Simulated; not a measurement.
Consider a 24-atom cell of Ti(Si,Ge)2 started in the TiSi2 (C54) type structure, site fractions Si 0.750, Ge 0.250, short-range order -0.11 among the nearest mixed sites of the first mixed sublattice (0 is random, a negative value favours unlike neighbours), space group P1 at the end. Its start:

```
CELL_PARAMETERS angstrom
     -4.88858     4.14598    -4.35513
      4.88869     4.15099     4.35991
      4.89109     4.14613    -4.35784
ATOMIC_POSITIONS crystal
  Ti 0.74798 0.99536 0.25235
  Ti 0.99611 0.50233 0.50317
  Ti 0.24920 0.99579 0.74882
  Ti 0.49839 0.50132 0.99871
  Ti 0.87362 0.49664 0.12603
  Ti 0.12816 0.00072 0.37499
  Ti 0.37615 0.49712 0.62441
  Ti 0.62503 0.00489 0.86978
  Ge 0.09616 0.34829 0.25762
  Si 0.33920 0.83370 0.49326
  Si 0.59844 0.35028 0.75083
  Si 0.82953 0.82717 0.99573
  Si 0.43662 0.67078 0.24389
  Si 0.65110 0.16217 0.50056
  Si 0.92201 0.66667 0.74926
  Ge 0.14849 0.15406 0.99874
  Si 0.77263 0.64623 0.37334
  Si 0.04091 0.17124 0.63903
  Si 0.27772 0.65183 0.86676
  Si 0.54622 0.17225 0.12682
  Si 0.45514 0.33106 0.37670
  Ge 0.72486 0.84918 0.62321
  Si 0.94169 0.33152 0.88121
  Ge 0.22466 0.83936 0.12475
```

The mixing enthalpy is taken against the end members in the TiSi2 (C54) type type (which need not be the stable form of every end member), relaxed in the same cell and mesh.

Level of theory: PBE (plane waves to 420 eV, PAW). Spin–orbit coupling is left out; the runs are not spin-polarised. Its k-point mesh 5×5×5, Fermi–Dirac width 0.05 eV.

| end member | weight | volume per atom (Å³) |
|---|---|---|
| TiSi2 | 0.750 | 14.18 |
| TiGe2 | 0.250 | 16.16 |

Problem. Predict the alloy's volume, bond lengths and mixing enthalpy.

Solution. volume per atom: 14.66 Å³
Si–Ti bonds (within 1.22 times the sum of covalent radii): 2.707 Å on average, from 2.543 to 2.874 (60)
Ge–Ti bonds (within 1.22 times the sum of covalent radii): 2.730 Å on average, from 2.588 to 2.853 (20)
mixing enthalpy per site of the mixed sublattice: 21 meV
departure of the mean lattice parameter from Vegard's line: under 0.15 %, inside the noise of the relaxations
